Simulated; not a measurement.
Start of a relaxation of (Al,Tl)As alloy cell Al5Tl3As8 (zinc blende start), prepared with a machine-learned potential:

```xyz
16
Lattice="0.0000 5.9757 5.9757 5.9751 0.0006 5.9751 5.9757 5.9757 0.0000" Properties=species:S:1:pos:R:3 pbc="T T T"
Al    -0.0040    -0.0149     0.0149
Al     3.0028     2.9919     0.0149
Tl     2.9610     0.0269     2.9867
Al     5.9565     3.0070     2.9687
Al     0.0245     2.9634     3.0123
Al     3.0028     5.9607     2.9838
Tl     2.9610     2.9890     5.9488
Tl     5.9745     6.0026     5.9488
As     1.4021     1.5857     1.3870
As     4.4788     4.4848     1.4909
As     4.6779     1.4874     4.4882
As     7.4761     4.2857     4.4882
As     1.4021     4.5886     4.3899
As     4.3749     7.5614     4.3899
As     4.5869     4.3766     7.5747
As     7.4761     7.4631     7.6657
```

Computed with PBE (plane waves to 420 eV, PAW). Spin–orbit coupling is left out. Its k-point mesh 4×4×4, Fermi–Dirac width 0.01 eV.

Held fixed: nothing of the cell; free forces relaxed under 0.03 eV/Å.

What does it relax into, and how much energy is released?

The energy falls by 0.043 eV, and the end has space group R3m, which the start had and the run cannot lower.

```xyz
16
Lattice="0.0000 5.9495 5.9495 5.9564 -0.0069 5.9564 5.9495 5.9495 0.0000" Properties=species:S:1:pos:R:3 pbc="T T T"
Al     0.0034    -0.0013     0.0013
Al     2.9761     2.9713     0.0013
Tl     2.9615     0.0133     2.9784
Al     5.9505     2.9737     2.9757
Al     0.0122     2.9625     2.9869
Al     2.9761     5.9481     2.9782
Tl     2.9615     2.9710     5.9362
Tl     5.9532     5.9627     5.9362
As     1.4030     1.5718     1.4033
As     4.4640     4.4602     1.4893
As     4.6433     1.4826     4.4669
As     7.4416     4.2809     4.4669
As     1.4030     4.5461     4.3777
As     4.3780     7.5212     4.3777
As     4.5602     4.3640     7.5349
As     7.4416     7.4320     7.6180
```
